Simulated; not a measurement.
```
CELL_PARAMETERS angstrom
     -0.05370     8.52607     8.53321
      8.50526    -0.05255     8.53204
      8.48511     8.50475    -0.03242
ATOMIC_POSITIONS crystal
  Sn 0.99350 0.99201 0.99951
  Sn 0.25267 0.23706 0.25751
  Sn 0.97082 0.33650 0.34025
  Sn 0.90892 0.91297 0.28423
  Ge 0.33007 0.97117 0.34853
  Ge 0.90652 0.90500 0.90266
  Sn 0.34431 0.34220 0.34693
  Sn 0.90672 0.27230 0.91225
  Sn 0.34192 0.34052 0.97471
  Sn 0.27512 0.91480 0.90357
  Sn 0.89239 0.49699 0.49316
  Ge 0.12518 0.76933 0.36660
  Sn 0.48940 0.89226 0.12960
  Sn 0.76664 0.11543 0.74267
  Sn 0.12058 0.51313 0.49296
  Sn 0.75620 0.35362 0.75156
  Sn 0.49450 0.11601 0.88275
  Sn 0.34573 0.76001 0.14236
  Sn 0.48732 0.89829 0.48681
  Ge 0.36058 0.12771 0.75444
  Sn 0.10985 0.49788 0.89640
  Sn 0.76370 0.74990 0.12015
  Sn 0.50688 0.11928 0.50145
  Sn 0.75375 0.75833 0.35719
  Ge 0.89183 0.49280 0.12241
  Sn 0.13853 0.35092 0.75553
  Sn 0.49735 0.49745 0.88804
  Sn 0.76126 0.35436 0.14472
  Ge 0.90145 0.11054 0.48495
  Sn 0.11819 0.76650 0.74269
  Sn 0.49934 0.49865 0.12257
  Sn 0.35592 0.75673 0.74930
  Ge 0.11858 0.90156 0.48185
  Ge 0.76426 0.12780 0.36969
```

Method: r2SCAN (plane waves to 500 eV, PAW). Scalar-relativistic, without spin–orbit coupling. Its k-point mesh 3×3×3, Fermi–Dirac width 0.01 eV.

Task: The cell above is already relaxed with this method. Work out from its lattice and positions the composition and order of the alloy, its volume per atom and its bond lengths.

Result: A hypothetical 34-atom cell of (Ge,Sn) started in the type-II clathrate frame structure, without guest atoms, site fractions Ge 0.235, Sn 0.765, short-range order +0.02 among the nearest mixed sites of the first mixed sublattice (0 is random, a negative value favours unlike neighbours), space group P1 at the end.
| Item | Result |
|---|---|
| volume per atom | 36.60 Å³ |
| Sn–Sn bonds (within 1.22 times the sum of covalent radii) | 2.818 Å on average, from 2.773 to 2.881 (40) |
| Ge–Sn bonds (within 1.22 times the sum of covalent radii) | 2.683 Å on average, from 2.631 to 2.733 (24) |
| Ge–Ge bonds (within 1.22 times the sum of covalent radii) | 2.546 Å on average, from 2.519 to 2.583 (4) |
